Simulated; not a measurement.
Consider the energy of the reaction as written. Reaction: 2 cell C → cell A + cell B. Negative: the products are lower in energy.

Cell A: a periodic stack of composition Co3Si22, 2.94 g/cm³, strained in plane, with a, b and their angle held at those of Si (diamond, Fd-3m); spin state with PBE: no moments, k-point mesh 9×9×1.
```
CELL_PARAMETERS angstrom
      3.86767     0.00000     0.00000
     -1.93383     3.34950     0.00000
      0.00000     0.00000    34.69514
ATOMIC_POSITIONS crystal
  Si 0.00000 0.00000 0.99407
  Si 0.33333 0.66667 0.01668
  Si 0.33333 0.66667 0.08494
  Si 0.66667 0.33333 0.10766
  Si 0.66667 0.33333 0.17593
  Si 0.00000 0.00000 0.19866
  Si 0.00000 0.00000 0.26693
  Si 0.33333 0.66667 0.28966
  Si 0.33333 0.66667 0.35793
  Si 0.66667 0.33333 0.38067
  Si 0.66667 0.33333 0.44893
  Si 0.00000 0.00000 0.47166
  Si 0.00000 0.00000 0.53993
  Si 0.33333 0.66667 0.56265
  Si 0.33333 0.66667 0.63092
  Si 0.66667 0.33333 0.65352
  Si 0.66667 0.33333 0.72204
  Co 0.00000 0.00000 0.73884
  Si 0.33333 0.66667 0.75662
  Si 0.00000 0.00000 0.80409
  Co 0.33333 0.66667 0.82380
  Si 0.66667 0.33333 0.84350
  Si 0.33333 0.66667 0.89097
  Co 0.66667 0.33333 0.90875
  Si 0.00000 0.00000 0.92555
```

Cell B: a periodic stack of composition CoSi18, 2.51 g/cm³, strained in plane, with a, b and their angle held at those of Si (diamond, Fd-3m); spin state with PBE: no moments, k-point mesh 9×9×1.
```
CELL_PARAMETERS angstrom
      3.86767     0.00000     0.00000
     -1.93383     3.34950    -0.00012
      0.00000     2.23196    28.77203
ATOMIC_POSITIONS crystal
  Si 0.00163 0.00326 0.99495
  Si 0.32595 0.65189 0.02202
  Si 0.29851 0.59703 0.10434
  Si 0.62272 0.24545 0.13172
  Si 0.59529 0.19058 0.21404
  Si 0.91950 0.83900 0.24145
  Si 0.89207 0.78415 0.32377
  Si 0.21627 0.43254 0.35120
  Si 0.18883 0.37765 0.43351
  Si 0.51302 0.02605 0.46094
  Si 0.48559 0.97119 0.54326
  Si 0.80981 0.61962 0.57067
  Si 0.78237 0.56475 0.65299
  Si 0.10658 0.21316 0.68037
  Si 0.07915 0.15830 0.76269
  Si 0.40346 0.80693 0.78976
  Si 0.37581 0.75161 0.87259
  Co 0.70255 0.40510 0.89236
  Si 0.02929 0.05858 0.91213
```

Cell C: a periodic stack of composition Co2Si20, 2.74 g/cm³, strained in plane, with a, b and their angle held at those of Si (diamond, Fd-3m); spin state with PBE: no moments, k-point mesh 9×9×1.
```yaml
crystal:
  lattice:
    - [3.86767, 0.00000, 0.00000]
    - [-1.93383, 3.34950, 0.00000]
    - [1.93387, 1.11652, 31.81496]
  atoms:
    - { symbol: Si, position: [0.00353, 0.00176, 0.99519] }
    - { symbol: Si, position: [0.32046, 0.66023, 0.01976] }
    - { symbol: Si, position: [0.27063, 0.63532, 0.09431] }
    - { symbol: Si, position: [0.58743, 0.29372, 0.11908] }
    - { symbol: Si, position: [0.53778, 0.26889, 0.19354] }
    - { symbol: Si, position: [0.85460, 0.92730, 0.21832] }
    - { symbol: Si, position: [0.80481, 0.90241, 0.29277] }
    - { symbol: Si, position: [0.12161, 0.56081, 0.31757] }
    - { symbol: Si, position: [0.07200, 0.53600, 0.39202] }
    - { symbol: Si, position: [0.38879, 0.19440, 0.41682] }
    - { symbol: Si, position: [0.33901, 0.16950, 0.49127] }
    - { symbol: Si, position: [0.65583, 0.82791, 0.51605] }
    - { symbol: Si, position: [0.60617, 0.80309, 0.59051] }
    - { symbol: Si, position: [0.92298, 0.46149, 0.61528] }
    - { symbol: Si, position: [0.87314, 0.43657, 0.68982] }
    - { symbol: Si, position: [0.19008, 0.09504, 0.71440] }
    - { symbol: Si, position: [0.14083, 0.07041, 0.78898] }
    - { symbol: Co, position: [0.46004, 0.73002, 0.81025] }
    - { symbol: Si, position: [0.78174, 0.39087, 0.82765] }
    - { symbol: Si, position: [0.41187, 0.70593, 0.88194] }
    - { symbol: Co, position: [0.73357, 0.36678, 0.89934] }
    - { symbol: Si, position: [0.05278, 0.02639, 0.92061] }
```

Plane-wave PAW calculations with the program, its PAW set soft_1, cutoff 420 eV. The structures are at rest with PBE, within the held lattices. Neutral cells; Fermi-Dirac smearing of at most 0.05 eV in the solids, energies taken to zero width. The cells are relaxed till forces fall under 0.03 eV/Å. A dispersion term (D3(BJ), or D4 for r2SCAN) was computed beside these levels and is taken off wherever the name lacks it. Space groups of crystals are read within 0.01 Å. Nuclei at rest; no vibrational terms. The structures are the rest points that the relaxations reached, not proven lowest. No correction for cell size. Cell A has symmetry P-3m1 within 0.02 Å and got no random move, so less symmetric positions, which may lie lower, weren't tried. Cell C has symmetry R-3m within 0.02 Å and got no random move, so less symmetric positions, which may lie lower, weren't tried.

Task: What is the computed value (PBE)?

Result: 0.06 eV, for 2 cell C → cell A + cell B.
